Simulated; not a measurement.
## Unnamed-code run on KRbMnF₆ (F-43m, 9 atoms in the cell): self-consistent single point

Computed with r2SCAN+U, default PAW files made with PBE (plane waves; the unnamed code).

The input file:

Unnamed-code input:
```yaml
crystal:
  lattice:
    - [0.00000000, 4.27203500, 4.27203500]
    - [4.27203500, 0.00000000, 4.27203500]
    - [4.27203500, 4.27203500, 0.00000000]
  atoms:
    - { symbol: K, position_ang: [6.40805250, 6.40805250, 6.40805250] }
    - { symbol: Rb, position_ang: [2.13601750, 2.13601750, 2.13601750] }
    - { symbol: Mn, position_ang: [0.00000000, 0.00000000, 0.00000000], spin: 4.0 }
    - { symbol: F, position_ang: [4.27203500, 1.84944939, 4.27203500] }
    - { symbol: F, position_ang: [1.84944939, 4.27203500, 4.27203500] }
    - { symbol: F, position_ang: [4.27203500, 6.69462061, 4.27203500] }
    - { symbol: F, position_ang: [6.69462061, 4.27203500, 4.27203500] }
    - { symbol: F, position_ang: [4.27203500, 4.27203500, 1.84944939] }
    - { symbol: F, position_ang: [4.27203500, 4.27203500, 6.69462061] }
basis:
  ecutwfc: 36.7 Ry
kpoints:
  mp_grid: { grid: [5, 5, 5] }
hamiltonian:
  xc: r2scan
  pseudopotentials: { kind: paw }
  hubbard: { sites: [{ species: Mn, l: d, u_eff: 3.9 }] }
magnetization:
  spin_polarized: true
scf:
  occupations: { method: fermi_dirac, width: 0.0007 Ry }
output:
  forces: true
  eigenvalues: true
  stress: true
```

Output, abridged:

```
WARN basis.ecutwfc = 499.3289376138798 eV is below the records' recommended cutoff, and the density's cutoff is lower with it unless basis.ecutrho_ratio is …
WARN dft: RAYON_NUM_THREADS=1 ignored (pool sized by the plan → 1); use --threads N
K: projections on atomic orbitals take those of the free atom [Ne] 3s2 3p6 4s1, of charge +0.00 (hamiltonian.pseudopotentials.projection_atoms) …
Rb: projections on atomic orbitals take those of the free atom [Ar 3d10] 4s2 4p6 5s1, of charge +0.00 (hamiltonian.pseudopotentials.projection_atoms) …
Mn: projections on atomic orbitals take those of the free atom [Ne] 3s2 3p6 3d5 4s2, of charge +0.00 (hamiltonian.pseudopotentials.projection_atoms) …
F: projections on atomic orbitals take those of the free atom [He] 2s2 2p5, of charge +0.00 (hamiltonian.pseudopotentials.projection_atoms) …
Pseudopotentials: kind: paw
Pseudopotential: K, paw, valence charge 9
Pseudopotential: Rb, paw, valence charge 9
Pseudopotential: Mn, paw, valence charge 15
Pseudopotential: F, paw, valence charge 7
Crystal: 9 atoms, lattice volume = 155.932 Å³
Basis set: ecut = 499.3289376138798 eV, 3839 PW (Γ), exchange–correlation on 180×180×180 points (64 copies of the dense FFT grid, shifted against one another)
Bands: 49, of which v1, the nominal top of the filled ones, is band 38 counted from 1 (37 counted from 0)
Symmetry: 24 space group operations
Space group: F-43m (ITA 216), of the structure as read, at distance tolerance 5.4e-5 Å
Magnetic group: BNS 216.74 (UNI 1576), of the structure as read, at distance tolerance 5.4e-5 Å
k-points: 10 of 125 (time reversal used)
PAW frozen core: K, regenerated for the run's functional
PAW frozen core: Rb, regenerated for the run's functional
PAW frozen core: Mn, regenerated for the run's functional
PAW frozen core: F, regenerated for the run's functional
Initial density: superposition of atomic densities (chi_scale 0.1, normalization cell, long waves kept (reshape's long-wave potential 0.01 eV rms))
Starting moments: Σ|m| = 4 μB on 1 of 9 sites
Initial wavefunctions: pseudopotential atomic-orbital guess
Eigensolver: davidson
Functional: x = r2scan, c = r2scan; τ floored in thin density (d = 2e-4 eV/Å³)
SCF iter   1: F=—  HF=-13600.275201 eV  |F-HF|=—  |Δ(HF+E_count)|=         —  Δρ=1.44e-1 (↑1.04e-1 ↓1.44e-1)  dr2=9.24e1  dr2_τ=3.72e-1  dr2_m=1.32e0  M=3.000 μB ∫|m|=3.757 μB  β_m=0.30  ethr=3.10e-3  ⟨swp⟩=8.3  Hψ=4348  notcnv=0
all-band conjugate gradients solve this SCF's bands
preconditioner: auto → Resta (q_TF=auto, 2.415 Å⁻¹)
spin=Collinear: Resta preconditioning applied to the charge; magnetization (m = ρ↑ − ρ↓) channel mixes plain (no charge-response kernel on spin).
SCF iter   2: F=—  HF=-13590.300619 eV  |F-HF|=—  |Δ(HF+E_count)|=    9.97e0  Δρ=5.20e-2 (↑5.20e-2 ↓3.39e-2)  dr2=9.26e0  dr2_τ=2.32e-1  dr2_m=4.38e-1  M=3.000 μB ∫|m|=3.726 μB  β_m=0.30  ethr=3.10e-3  ⟨swp⟩=4.1  Hψ=2662  notcnv=0  defer=78  κ⁻¹=1.0e0(r=1)
   [... lines left out ...]
SCF iter  14: F=—  HF=-13590.046727 eV  |F-HF|=—  |Δ(HF+E_count)|=   2.66e-5  Δρ=3.24e-5 (↑3.24e-5 ↓2.99e-5)  dr2=4.19e-6  dr2_τ=8.70e-8  dr2_m=3.35e-8  M=3.000 μB ∫|m|=3.520 μB  β_m=1.20  ethr=1.73e-8  ⟨swp⟩=2.0  Hψ=1642  notcnv=0  defer=106  κ⁻¹=8.5e-6(r=8)
SCF iter  15: F=—  HF=-13590.046736 eV  |F-HF|=—  |Δ(HF+E_count)|=   8.90e-6  Δρ=1.25e-5 (↑1.25e-5 ↓1.04e-5)  dr2=6.03e-7  dr2_τ=9.91e-9  dr2_m=1.03e-8  M=3.000 μB ∫|m|=3.519 μB  β_m=1.20  ethr=5.59e-9  ⟨swp⟩=2.0  Hψ=1648  notcnv=0  defer=106  κ⁻¹=2.6e-5(r=8)
SCF iter  16: F=—  HF=-13590.046737 eV  |F-HF|=—  |Δ(HF+E_count)|=   9.90e-7  Δρ=8.40e-6 (↑8.40e-6 ↓7.06e-6)  dr2=2.86e-7  dr2_τ=4.60e-9  dr2_m=6.36e-9  M=3.000 μB ∫|m|=3.518 μB  β_m=1.20  ethr=8.04e-10  ⟨swp⟩=2.0  Hψ=1506  notcnv=0  defer=106  κ⁻¹=3.7e-6(r=8)…
SCF iter  17: F=-13590.046737 eV  HF=-13590.046737 eV  |F-HF|=3.28e-8  |Δ(HF+E_count)|=   1.93e-7  Δρ=2.44e-6 (↑2.00e-6 ↓2.44e-6)  dr2=1.51e-8  dr2_τ=5.24e-10  dr2_m=2.63e-9  M=3.000 μB ∫|m|=3.518 μB  ethr=1.33e-10  ⟨swp⟩=11.8  Hψ=4904  notcnv=0
SCF 1 converged in 17 iterations: F = -13590.046737 eV  dr2 = 1.51e-8
Stability not checked (another_mixer)
SCF converged after 17 iterations
Magnetization: 3.0000 μB (39.0000 up, 36.0000 down)
Absolute magnetization: 3.5408 μB (∫|ρ↑−ρ↓|, with the PAW one-centre terms)
Spin contamination: 0.0750 ħ² per cell (⟨S²⟩ above its minimum at these occupations)
Per-site moments (μB) at R_I (Å): [(0.0007568923457059871, 1.251668211308694), (0.0008122962197579776, 1.2516682113086945), (2.688486366471226, 0.7628978733749997), (-0.016615846765247657, 0.7628978733750001), (-0.016615846765247685, [...]
Free energy (F): -13590.046737 eV
Harris-Foulkes:  -13590.046737 eV  (|F-HF|=3.28e-8)
Internal energy: -13590.046737 eV  (E = F + TS)
E sigma→0 (E₀):  -13590.046737 eV
Fermi energy:    1.686181 eV
--- Per-component energies (eV) ---
  E_band       = -975.171593
  E_kinetic    = 1986.594843
  E_local      = -8976.866614  (includes V_loc(G=0)·N_el)
  E_nonlocal   = 855.568999
  E_hartree    = 3526.423504
  E_xc         = -843.538325
  E_vxc        = -1196.687277  (∫ρ·V_xc dr)
  E_hubbard    = 2.316973  (on-site DFT+U / exact-exchange correction)
  E_vhub       = -4.562128  (the Hubbard potential's part of the band-sum identity)
  E_paw        = -5941.032512  (= ΣΔE_a)
  E_vpaw       = -775.074279  (= ΣTr[D̂ρ^β])
  E_aug_tail   = 0.006328  (compensation charges beyond the density's cutoff)
  E_vtau       = 82.999548  (kinetic-family band-sum trace: ∫τ·v_τ [+ j·A + Jᵃ·Aᵃ] dr)
  E_ewald      = -4198.705428
  E_core_change = -0.814505  (= ΣΔE_core)
  E_smearing   = -0.000000  (= −TS)
  E_closure    = 0.000000  (closes the sum)
  Σ components = -13590.046737   (vs F -13590.046737, Δ=0.00e0)
--- Forces (eV/Å), atoms counted from 1 ---
  atom   1  K      0.00000000    -0.00000000    -0.00000000
  atom   2  Rb    -0.00000000     0.00000000     0.00000000
  atom   3  Mn     0.00000000    -0.00000000     0.00000000
  atom   4  F      0.00000000    -0.63977098    -0.00000000
   [... lines left out ...]
       -3.656165       0.000000       0.000000
        0.000000      -3.656165       0.000000
       -0.000000       0.000000      -3.656165
  P = ⅓ Tr σ = -3.6562 GPa (-36.562 kbar)
  The stress holds the Pulay correction. Without it, at fixed plane waves, as pw.x and ABINIT print it: P = -3.7505 GPa
--- Band table (eV; the first three rows and the last of 20) ---
  k-point 0 ↑: bands = ["-84.2444", "-51.6406", "-51.6406", "-51.6406", "-26.8695", "-22.8374", "-21.4945", "-20.9682", "-20.9682", "-20.9599", "-20.9599", "-20.9599", "-9.6136", "-9.6136", "-9.6136", "-6.5673", "-6.5673", "-6.5673", "-4.8919", [...]
  k-point 1 ↑: bands = ["-84.2444", "-51.6406", "-51.6406", "-51.6406", "-26.8691", "-22.8297", "-21.5012", "-20.9741", "-20.9741", "-20.9677", "-20.9546", "-20.9546", "-9.6081", "-9.6081", "-9.5953", "-6.5434", "-6.5434", "-6.4903", "-4.9407", [...]
  k-point 2 ↑: bands = ["-84.2444", "-51.6406", "-51.6406", "-51.6406", "-26.8685", "-22.8170", "-21.5123", "-20.9800", "-20.9796", "-20.9796", "-20.9498", "-20.9498", "-9.5992", "-9.5992", "-9.5655", "-6.5033", "-6.5033", "-6.3489", "-5.0353", [...]
  k-point 9 ↓: bands = ["-79.8412", "-47.2469", "-47.2469", "-47.2469", "-26.8668", "-22.8073", "-21.5551", "-21.0238", "-20.9964", "-20.9921", "-20.9831", "-20.9816", "-9.5850", "-9.5779", "-9.5665", "-6.4161", "-6.3877", "-6.3433", "-3.0902", [...]
Occupation matrices written to occupation_matrices
```

The run converged in 17 iterations.

The starting cell comes from a database of computed structures (which also holds hypothetical and non-ambient phases and stackings), without a prior relaxation at this level. With one magnetic atom in the cell only a parallel order is possible. With U or open f shells several self-consistent states can exist. With a pressure of about -4 GPa the cell is away from its equilibrium volume at this level. The unnamed code's pressure includes its estimate of the finite-basis (Pulay) stress. The cutoff lies below the one recommended for these files.

These are the values that this program gave, and no reference: magnets with a U can end in a higher state.

Cost on one core of a shared machine: roughly 40 s.
